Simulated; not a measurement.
# PtS (model structure, started from the PtS type, P4₂/mmc, No. 131, 4 atoms in the cell): properties by level of theory

```csv
level (code),lattice constant a (Å),c axis length (Å)
PBE,3.531,6.112
PBEsol,3.475,…
PBE-D3(BJ),3.473,6.114
```

Question: Some entries are withheld; supply them.

Answer: 
- PBEsol, c axis length (Å): 6.068

The program's density-functional and Hartree–Fock values are scalar-relativistic unless marked +SOC, with PAW data made under PBE.

A model structure was made by putting elements into a prototype or built by hand; here it ended with the formula and space group of a phase in our tables.
